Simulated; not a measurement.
Mn on the W site (Mn_W) in bcc W (start: the W site; 54-site cell, 4×4×4 shifted sampling), host crystal and elements as references (Δμ(W) = 0.00 eV, Δμ(Mn) = 0.00 eV; Mn taken from its element, here as fcc-type Mn with layered antiferromagnetic order and not the stable α-Mn, since no compound that bounds it was computed at this level; only phases computed here count, gases as isolated molecules at 0 K). Method: PBE, PAW (plane waves to 420 eV). In charge state 0 (moment 3.0 μB) the formation energy is 0.48 eV. The crystal has 6.19 × 10^22 W sites per cm³.

Question: Estimate the equilibrium concentration at 1300 K in the dilute limit, leaving out vibrational entropy and degeneracy.

Answer: kT = 0.1120 eV; c = N exp(−E_f / kT) = 6.19 × 10^22 × exp(−4.3) ≈ 9 × 10^20 cm^-3. An error of 0.2 eV in E_f moves this by a factor of 6.
